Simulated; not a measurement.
## A computed series for Ga2O3: response to strain

Consider Ga₂O₃ in the corundum structure (space group R-3c, No. 167).

```yaml
crystal:
  lattice:
    - [2.50017, 1.44347, 4.48293]
    - [-2.50017, 1.44347, 4.48293]
    - [0.00000, -2.88695, 4.48293]
  atoms:
    - { symbol: Ga, position: [0.64430, 0.64430, 0.64430] }
    - { symbol: Ga, position: [0.14430, 0.14430, 0.14430] }
    - { symbol: Ga, position: [0.35570, 0.35570, 0.35570] }
    - { symbol: Ga, position: [0.85570, 0.85570, 0.85570] }
    - { symbol: O, position: [0.75000, 0.44721, 0.05279] }
    - { symbol: O, position: [0.05279, 0.75000, 0.44721] }
    - { symbol: O, position: [0.25000, 0.55279, 0.94721] }
    - { symbol: O, position: [0.55279, 0.94721, 0.25000] }
    - { symbol: O, position: [0.94721, 0.25000, 0.55279] }
    - { symbol: O, position: [0.44721, 0.05279, 0.75000] }
```

Cartesian axes are those of the cell as printed.

Strains are applied to the cell and any free atomic positions relax; under biaxial strain the out-of-plane vector relaxes too.

Level of theory: PBEsol, no spin-orbit coupling.

Notes on the quantities. in-plane stress: mean in-plane stress (compression positive); energy relative to the base: free energy F.

| change | electron mass | in-plane stress | energy relative to the base |
|---|---|---|---|
| base | 0.22 mₑ (at Γ) | – | 0 meV/atom |
| biaxial strain −3.00 %, plane normal [001], relaxed out of plane | 0.24 mₑ out of plane, 0.25 mₑ in plane (at Γ) | +15.0 GPa | +26 meV/atom |
| biaxial strain −2.25 %, plane normal [001], relaxed out of plane | 0.24 mₑ (at Γ) | +11.1 GPa | +15 meV/atom |
| biaxial strain −1.50 %, plane normal [001], relaxed out of plane | 0.23 mₑ (at Γ) | +7.2 GPa | +6.5 meV/atom |
| biaxial strain −0.75 %, plane normal [001], relaxed out of plane | 0.23 mₑ (at Γ) | +3.5 GPa | +1.6 meV/atom |

The levels and masses belong to the bands next to the band gap. Masses are band curvatures over ±0.01 Å⁻¹ around the edge. No phonon test of stability was made.
